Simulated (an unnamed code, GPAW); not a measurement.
An unnamed-code input for a self-consistent single point of BaMg6W (P1, 8 atoms in the cell) (DFT, LDA (PW92), plane waves, PAW files made with PBE):

Unnamed-code input:
```yaml
# BaMg6W
crystal:
  lattice:
    - [6.66290100, 0.00000000, 0.00000000]
    - [0.00000000, 6.66290100, 0.00000000]
    - [0.00000000, 0.00000000, 4.35240100]
  atoms:
    - { symbol: Ba, position_ang: [-0.01992874, 0.02475268, 2.15540473] }
    - { symbol: Mg, position_ang: [-0.01122699, 3.34626879, 2.21619907] }
    - { symbol: Mg, position_ang: [3.34299731, 0.01111372, 2.21926316] }
    - { symbol: Mg, position_ang: [4.74451188, 1.93515964, 0.00607160] }
    - { symbol: Mg, position_ang: [1.96741474, 4.70637344, -0.01250880] }
    - { symbol: Mg, position_ang: [4.72726829, 4.73371798, -0.07959236] }
    - { symbol: Mg, position_ang: [1.96451638, 1.90355084, 0.04498642] }
    - { symbol: W, position_ang: [3.27315678, 3.32777924, 2.15497384] }
basis:
  ecutwfc: 420.0
kpoints:
  mp_grid: { grid: [3, 3, 5] }
hamiltonian:
  xc: lda
  pseudopotentials: { paw: { folder: ./paw }, kind: paw }
scf:
  occupations: { method: fermi_dirac, width: 0.1 }
output:
  forces: true
  eigenvalues: true
  stress: true
```

Write the same calculation as an input for GPAW.

One input that does it (others would too):

```python
from ase import Atoms
from ase.units import GPa
from gpaw import GPAW, PW, FermiDirac

atoms = Atoms(['Ba', 'Mg', 'Mg', 'Mg', 'Mg', 'Mg', 'Mg', 'W'],
              cell=[[6.662901, 0.000000, 0.000000],
                    [0.000000, 6.662901, 0.000000],
                    [0.000000, 0.000000, 4.352401]],
              scaled_positions=[[-0.002991, 0.003715, 0.495222],
                                [-0.001685, 0.502224, 0.509190],
                                [0.501733, 0.001668, 0.509894],
                                [0.712079, 0.290438, 0.001395],
                                [0.295279, 0.706355, -0.002874],
                                [0.709491, 0.710459, -0.018287],
                                [0.294844, 0.285694, 0.010336],
                                [0.491251, 0.499449, 0.495123]],
              pbc=True)

calc = GPAW(mode=PW(800),
            xc='LDA',
            kpts=(3, 3, 5),
            occupations=FermiDirac(0.1),
            nbands=-12,
            symmetry={'symmorphic': False, 'tolerance': 0.0005},
            maxiter=120)

atoms.calc = calc

energy = atoms.get_potential_energy()
print('Energy (eV):', round(energy, 6))
forces = atoms.get_forces()
print('Forces (eV/Ang):')
print(forces.round(5))
stress = atoms.get_stress()
print('Stress (GPa, Voigt):', (stress / GPa).round(4))
```

Basis, cutoffs, solver keys and any potentials are the target program's own. This input uses DFT LDA (Perdew-Wang 92), plane waves, GPAW PAW datasets LDA (gpaw-data 1.0.1). LDA parametrisations can differ slightly between programs.

The starting cell comes from a database of computed structures (which also holds hypothetical and non-ambient phases and stackings), without a prior relaxation at this level. Its lattice was rescaled by a random factor within 2.5 % of one. For this run, on top of that: atoms moved at random.
